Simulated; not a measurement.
A user runs the unnamed code on Mo2N (P-62m, 9 atoms in the cell) and asks whether the run is sound. The aim is a self-consistent single point with DFT, PBE, plane waves, default PAW files.

Cell that was meant: a = 5.9899 Å, b = 5.9899 Å, c = 3.5030 Å, α = 90.00°, β = 90.00°, γ = 120.00°.

Part of the input:

Unnamed-code input:
```yaml
  pseudopotentials: { kind: paw }
scf:
  occupations: { method: methfessel_paxton, width: 0.136 }
  convergence: { dr2_threshold: 1.0e-01 eV }
output:
  forces: true
  eigenvalues: true
```

Output (repeated stretches shortened):

```
   [... lines left out ...]
Symmetry: 12 space group operations
Space group: P-62m (ITA 189), of the structure as read, at distance tolerance 4.8e-5 Å
k-points: 40 of 441 (time reversal used)
Initial density: superposition of atomic densities (neutral atoms: chi_scale 0, normalization atom), corrected by the library's trained network
Initial wavefunctions: pseudopotential atomic-orbital guess
Eigensolver: davidson
Functional: x = pbe(κ = 0.804, μ = 0.2195149727645171), c = pbe(β = 0.06672455060314922)
SCF iter   1: F=—  HF=-30882.380590 eV  |F-HF|=—  |Δ(HF+E_count)|=         —  Δρ=1.00e-2  dr2=7.06e-2  ethr=1.77e-3  ⟨swp⟩=4.7  Hψ=7887  notcnv=0
all-band conjugate gradients solve this SCF's bands
preconditioner: auto → Kerker (q_TF=auto, 2.686 Å⁻¹)
SCF iter   2: F=-30882.369189 eV  HF=-30882.377029 eV  |F-HF|=7.84e-3  |Δ(HF+E_count)|=   3.56e-3  S|Δr|=    0.00e0  Δρ=5.30e-3  dr2=1.73e-2  ethr=7.14e-5  ⟨swp⟩=7.0  Hψ=11871  notcnv=0
solved again in the potential of the output density, not every published eigenvalue holds within its bar: 1952 eigenvalues moved, the lowest at band 0 …
SCF 1 converged in 2 iterations: F = -30882.369189 eV  dr2 = 1.73e-2
Stability not checked (fill_not_monotonic)
Free energy (F): -30882.369189 eV
Internal energy: -30882.375016 eV  (E = F + TS)
E sigma→0 (E₀):  -30882.370646 eV
Entropy (-TS):   0.005826 eV (0.647 meV/atom)
Fermi energy:    20.749452 eV
--- Forces (eV/Å), atoms counted from 1 ---
  atom   1  Mo    -0.03753217    -0.00000000    -0.00000000
  atom   2  Mo     0.01876608    -0.03250381     0.00000000
  atom   3  Mo     0.01876608     0.03250381    -0.00000000
   [... lines left out ...]
  atom   9  N     -0.00000000     0.00000000     0.00000000
--- Stress (GPa, compression-positive) ---
        2.225988      -0.000000       0.000000
       -0.000000       2.225988       0.000000
        0.000000       0.000000     -11.406895
  P = ⅓ Tr σ = -2.3183 GPa (-23.183 kbar)
  The stress holds the Pulay correction. Without it, at fixed plane waves, as pw.x and ABINIT print it: P = -2.5837 GPa
```

**Question.** Can these results be used? Check the input.

**Answer.** The energy and pressure are close to the sound ones and would serve for rough work, but the small forces are wrong even in sign. The doubtful point is a convergence threshold that is too loose. A loop that stops early leaves an energy error of second order in the density error, but errors of first order in forces and stress. The run converged in 2 iterations without an error; against the sound input the free energy stays essentially unchanged (within 1 meV/atom), the pressure hardly changes (-2.33 to -2.32 GPa) and the largest force goes from 0.850 to 0.877 eV/Å. The force on atom 1 along x, though, turns from 0.053 to -0.038 eV/Å. The printed stress already includes an estimate of the error left by incomplete SCF convergence (largest component -1.23 GPa in the loose run), so the close pressure doesn't show that stress is insensitive to the threshold.

An input that runs soundly differs in these lines (not the only fix; some lines may just follow from the change or write a value another way):
```diff
-  convergence: { dr2_threshold: 1.0e-01 eV }
```

With that input, the run converged in 6 iterations: free energy E − TS (on the zero of these files) -30882.3757 eV; Fermi level (on the code's own zero) 20.75 eV; pressure -2.33 GPa; largest force (vector length) 0.850 eV/Å (DFT, PBE, plane waves, default PAW files).

On the sound input: the starting cell was generated: these elements placed on a structure prototype, without a prior relaxation; it need not be a known phase or ordering of this composition. Its lattice was rescaled by a random factor within 2.5 % of one. Spin polarisation is off; with an odd number of electrons in the cell that forces a metal, and a magnetic state may lie lower. The unnamed code's pressure includes its estimate of the finite-basis (Pulay) stress.
